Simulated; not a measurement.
## Point defect H interstitial in diamond

Computed with PBE, PAW (plane waves to 420 eV). Cell: 216 sites, 3×3×3 repeats of a cell of 8 atoms; final energies on a 2×2×2 shifted mesh. Site at the start: void with 4C nearest. Energies of charged states are corrected for periodic images (point charge plus alignment at distant sites). Dielectric constants: PBE linear response of the host. Host gap at this level: 4.13 eV. Finite-size and sampling errors can reach tenths of an eV here. Levels are measured in PBE's own, too narrow, gap. Spin–orbit coupling is left out. Each state is the lowest found from its start.

Formation energies E_f are given with the Fermi level at the valence-band maximum. Chemical conditions: impurity bounded by its compound with the host (Δμ(H) = -0.35 eV, bounded by CH4 molecule; only phases computed here count, gases as isolated molecules at 0 K). Reference phases: H: H2 molecule in a box.

The name describes the start; the neighbours show where the atoms ended.

Charges with a result: +1, 0, −1. Others weren't obtained, and one of them could lie lower, also by skipping a charge.

```csv
charge,moment (μB),point group,largest move off a lattice site (Å),neighbours of the last H atom of the defect at the end (Å),image correction with alignment (eV),"E_f, impurity bounded by its compound with the host (eV)"
+1,not spin-polarised,near C2,0.25,"C 1.15, C 1.15, C 1.73, C 1.75",0.32,4.23
0,1.0,D3d,0.36,"C 1.14, C 1.14",0.00,5.21
−1,not spin-polarised,D3d,0.39,"C 1.17, C 1.17",0.28,8.32
```

Point groups are those of the whole cell at tolerances of 0.03 and 0.1 Å ("near" where only the looser one holds); none is given for unsettled states.

No other site or start that was run ended lower by more than 0.1 eV.

Transition levels above the valence-band maximum: ε(+1/0) = 0.98 eV; ε(0/−1) = 3.11 eV. On the lower envelope of the bound states, inside the gap: (+1/0) at 0.98 eV; (0/−1) at 3.11 eV.
